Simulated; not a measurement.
Given:

```yaml
crystal:
  lattice:
    - [4.46189, 0.00000, 0.00000]
    - [0.00000, 4.46189, 0.00000]
    - [2.23094, -2.23094, 3.02705]
  atoms:
    - { symbol: In, position: [0.00000, 0.00000, 0.00000] }
    - { symbol: As, position: [0.75000, 0.75000, 0.50000] }
```

No spin polarisation.

Computed with plane-wave PAW DFT at the PBE level (unnamed code 420 eV), scalar-relativistic without spin-orbit coupling. k-mesh 9×9×9 (Γ-centred); smearing 0.05 eV (Fermi–Dirac).

What space group does the calculation give?

I-4m2 (No. 119).

Estimate the pressure (mean of the normal stresses, compression positive).

-0.9 GPa.

The cells carry an imposed strain or load. Stability against distortions was not tested. The cell was made from InAs in the zinc blende structure (space group F-43m, No. 216) by this change: biaxial strain +2.00 %, plane normal [001], relaxed out of plane.
